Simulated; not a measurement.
# Response to strain in Ge

Start from Ge in the diamond structure (space group Fd-3m, No. 227; a = 5.761 Å). Axes: x, y, z lie along the cube axes.

Strains are applied to the cell and any free atomic positions relax; under biaxial strain the out-of-plane vector relaxes too.

Level of theory: PBE/PAW, no SOC.

Notes on the quantities. energy relative to the base: free energy F; pressure: mean of the normal stresses, compression positive.

| case | energy relative to the base | shortest interatomic distance | pressure |
|---|---|---|---|
| base | 0 meV/atom | 2.495 Å | 0.0 GPa |
| biaxial strain +1.70 %, plane normal [001], relaxed out of plane | +4.6 meV/atom | 2.513 Å | -1.2 GPa |
| biaxial strain −4.24 %, plane normal [110], relaxed out of plane | +39 meV/atom | 2.425 Å | 4.3 GPa |
| isotropic strain −5.25 % | +134 meV/atom | 2.364 Å | 14.1 GPa |
| isotropic strain −4.93 % | +117 meV/atom | 2.372 Å | 12.9 GPa |
| isotropic strain −0.37 % | +0.6 meV/atom | 2.485 Å | 0.7 GPa |
| uniaxial strain ε_xx = +1.08 % | +0.9 meV/atom | 2.504 Å | -0.6 GPa |
| uniaxial strain ε_xx = +1.66 % | +2.0 meV/atom | 2.509 Å | -0.9 GPa |
| uniaxial strain ε_zz = +0.54 % | +0.2 meV/atom | 2.499 Å | -0.3 GPa |
| uniaxial strain ε_zz = +0.66 % | +0.3 meV/atom | 2.500 Å | -0.4 GPa |

The mesh was chosen for an insulator and is coarse for the gapless case. Stability against distortions was not tested.
